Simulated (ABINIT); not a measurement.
Worked example: self-consistent single point of TaMo (Cmmm, 2 atoms in the cell) in ABINIT

Method: LDA (PW92), norm-conserving pseudopotentials (PseudoDojo nc-sr-04 LDA standard) (plane waves; ABINIT 10.0.3).

The input file:

```
# TaMo, PseudoDojo nc-sr-04 LDA standard
pp_dirpath "./"
pseudos "Ta.upf, Mo.upf"
acell 3*1.0
rprim
         3.0419110401   -4.4019185861    0.0000000000
         3.0419110401    4.4019185861    0.0000000000
         0.0000000000    0.0000000000    8.4281596186
natom 2
ntypat 2
znucl 73 42
typat 1 2
xred
         0.5000000000    0.5000000000    0.5000000000
         0.0000000000    0.0000000000    0.0000000000
ecut 80 Ry
ixc 7
occopt 7
tsmear 0.272 eV
nband 19
kptopt 1
ngkpt 13 13 8
nshiftk 1
shiftk 0 0 0
nstep 60
tolvrs 1.0e-10
prtwf 0
prtden 0
```

Output, abridged:

```
 Symmetries : space group Cm m m (# 65); Bravais oC (1-face-center ortho.)

 -outvars: echo values of preprocessed input variables --------
            acell      1.0000000000E+00  1.0000000000E+00  1.0000000000E+00 Bohr
             ecut      4.00000000E+01 Hartree
              ixc           7
         kptrlatt       13    0    0      0   13    0      0    0    8
          kptrlen      6.74252769E+01
            natom           2
            nband          19
            ngfft          32      32      48
             nkpt         245
            nstep          60
             nsym           8
           ntypat           2
           occopt           7
            rprim      3.0419110401E+00 -4.4019185861E+00  0.0000000000E+00
                       3.0419110401E+00  4.4019185861E+00  0.0000000000E+00
                       0.0000000000E+00  0.0000000000E+00  8.4281596186E+00
          spgroup          65
           tolvrs      1.00000000E-10
           tsmear      9.99581651E-03 Hartree
            typat      1  2
             xred      5.0000000000E-01  5.0000000000E-01  5.0000000000E-01
                       0.0000000000E+00  0.0000000000E+00  0.0000000000E+00
            znucl       73.00000   42.00000

== DATASET  1 ==================================================================

 Exchange-correlation functional for the present dataset will be:
  LDA: Perdew-Wang 92 LSD fit to Ceperley-Alder data - ixc=7
 Citation for XC functional:
  J.P.Perdew and Y.Wang, PRB 45, 13244 (1992)

 Real(R)+Recip(G) space primitive vectors, cartesian coordinates (Bohr,Bohr^-1):
 R(1)=  3.0419110 -4.4019186  0.0000000  G(1)=  0.1643704 -0.1135868  0.0000000
 R(2)=  3.0419110  4.4019186  0.0000000  G(2)=  0.1643704  0.1135868  0.0000000
 R(3)=  0.0000000  0.0000000  8.4281596  G(3)=  0.0000000  0.0000000  0.1186499
 Unit cell volume ucvol=  2.2571024E+02 bohr^3
 Angles (23,13,12)=  9.00000000E+01  9.00000000E+01  1.10707789E+02 degrees

 getcut: wavevector=  0.0000  0.0000  0.0000  ngfft=  32  32  48
         ecut(hartree)=     40.000   => boxcut(ratio)=   2.00038

12 -1012 3 -1 1432                            pspcod,pspxc,lmax,lloc,mmax
     nproj     2     2     2     2

12 -1012 2 -1 1602                            pspcod,pspxc,lmax,lloc,mmax
     nproj     2     2     2     0

   1.01319840E+03                                ecore*ucvol(ha*bohr**3)

_setup2: Arith. and geom. avg. npw (full set) are    2727.060    2727.047

--- !BeginCycle
solver: {iscf: 7, nstep: 60, nline: 4, wfoptalg: 0, }
tolerances: {tolvrs: 1.00E-10, }
...

     iter   Etot(hartree)      deltaE(h)  residm     vres2
 ETOT  1  -135.29001416591    -1.353E+02 1.990E-01 1.609E+03
 ETOT  2  -133.71142058869     1.579E+00 7.787E-02 1.563E+04
 ETOT  3  -135.53641416302    -1.825E+00 3.997E-02 4.338E+01
 ETOT  4  -135.54106930908    -4.655E-03 3.274E-02 4.624E+00
 ETOT  5  -135.54172675100    -6.574E-04 5.547E-03 1.065E-02
 ETOT  6  -135.54172834777    -1.597E-06 3.798E-03 5.779E-03
 ETOT  7  -135.54172902544    -6.777E-07 3.683E-03 1.272E-05
 ETOT  8  -135.54172902708    -1.641E-09 2.953E-03 2.853E-07
 ETOT  9  -135.54172902711    -3.655E-11 3.633E-03 6.614E-08
 ETOT 10  -135.54172902712    -9.663E-12 1.386E-03 6.369E-10
 ETOT 11  -135.54172902712    -7.674E-13 2.286E-03 2.962E-12

 At SCF step   11       vres2   =  2.96E-12 < tolvrs=  1.00E-10 =>converged.

 Cartesian components of stress tensor (hartree/bohr^3)
  sigma(1 1)=  3.49321020E-04  sigma(3 2)=  0.00000000E+00
  sigma(2 2)=  3.66701649E-04  sigma(3 1)=  0.00000000E+00
  sigma(3 3)=  3.65426864E-04  sigma(2 1)=  0.00000000E+00

 ----iterations are completed or convergence reached----

 reduced coordinates (array xred) for    2 atoms
       0.500000000000      0.500000000000      0.500000000000
       0.000000000000      0.000000000000      0.000000000000
 cartesian forces (eV/Angstrom) at end:
    1     -0.00000000000000    -0.00000000000000    -0.00000000000000
    2     -0.00000000000000    -0.00000000000000    -0.00000000000000
 frms,max,avg= 0.0000000E+00 0.0000000E+00   0.000E+00  0.000E+00  0.000E+00 e/A
 length scales=  1.000000000000  1.000000000000  1.000000000000 bohr
              =  0.529177208590  0.529177208590  0.529177208590 angstroms
 Fermi (or HOMO) energy (hartree) =   0.54759   Average Vxc (hartree)=  -0.50027
 Eigenvalues (hartree) for nkpt= 245  k points:
 kpt#   1, nband= 19, wtk=  0.00074, kpt=  0.0000  0.0000  0.0000 (reduced coord)
  -1.92049   -1.67140   -0.73625   -0.71111   -0.70354   -0.67656   -0.67356   -0.66822
   0.27163    0.37914    0.46423    0.52686    0.53721    0.55891    0.62600    0.62727
   0.63043    0.68487    0.71087
      occupation numbers for kpt#   1
   2.00000    2.00000    2.00000    2.00000    2.00000    2.00000    2.00000    2.00000
   2.00000    2.00000    2.00000    1.99663    1.85783    0.10902    0.00000    0.00000
   0.00000    0.00000    0.00000
 prteigrs : prtvol=0 or 1, do not print more k-points.

--- !EnergyTerms
comment             : Components of total free energy in Hartree
kinetic             :  3.94123478285028E+01
hartree             :  1.64535427267604E+01
xc                  : -2.49613642077751E+01
Ewald energy        : -1.08976073817685E+02
psp_core            :  4.48893412930112E+00
local_psp           : -7.50252547388616E+01
non_local_psp       :  1.30680456737830E+01
internal            : -1.35539822405975E+02
'-kT*entropy'       : -1.90662114938069E-03
total_energy        : -1.35541729027124E+02
total_energy_eV     : -3.68827801760517E+03
band_energy         : -1.05377542352900E+01
...

-Cartesian components of stress tensor (GPa)         [Pressure= -1.0606E+01 GPa]
- sigma(1 1)=  1.02773775E+01  sigma(3 2)=  0.00000000E+00
- sigma(2 2)=  1.07887332E+01  sigma(3 1)=  0.00000000E+00
- sigma(3 3)=  1.07512277E+01  sigma(2 1)=  0.00000000E+00

 Calculation completed.
```

The run converged in 11 iterations.

The starting cell comes from a database of computed structures (which also holds hypothetical and non-ambient phases and stackings), without a prior relaxation at this level. Spin polarisation is off. With a pressure of about -11 GPa the cell is away from its equilibrium volume at this level.

Cost on one core of a shared machine: roughly 6 min.
